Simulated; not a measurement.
Convergence series on InSe (P-6m2, 8 atoms in the cell)

```
CELL_PARAMETERS angstrom
      4.03559     0.00000     0.00000
     -2.01780     3.49493     0.00000
      0.00000     0.00000    17.99971
ATOMIC_POSITIONS crystal
  In 0.00000 0.00000 0.57739
  In 0.00000 0.00000 0.42261
  In 0.33333 0.66667 0.92261
  In 0.33333 0.66667 0.07739
  Se 0.66667 0.33333 0.85300
  Se 0.66667 0.33333 0.14700
  Se 0.33333 0.66667 0.64702
  Se 0.33333 0.66667 0.35298
```

Level of theory: PBE0, default PAW files made with PBE (plane waves).

The starting cell comes from a database of computed structures (which also holds hypothetical and non-ambient phases and stackings), without a prior relaxation at this level. Its lattice was rescaled by a random factor within 2.5 % of one. The program's pressure includes its estimate of the finite-basis (Pulay) stress.

Held fixed: basis.ecutwfc = 420 eV; hamiltonian.xc = pbe0; hamiltonian.pseudopotentials = {kind: paw} (the program's default PAW files); scf.occupations.method = fixed.

One setting was refined from run 1 to run 4; energies are per atom, relative to the last run.

```tsv
run	ΔF (meV/atom)	pressure (GPa)	largest force (eV/Å)	gap on the mesh (eV)	k-points	iterations
1	2775.7	17.00	2.725	2.138	1	23
2	286.4	2.18	0.129	2.164	2	24
3	56.3	0.82	0.049	2.162	3	21
4	0.00	0.28	0.060	2.156	4	22
```

The setting refined was kpoints.mp_grid.grid, over 1 1 1, 2 2 1, 3 3 1, 4 4 1; the k-points column counts the points left after symmetry.

Keys are those of the program.
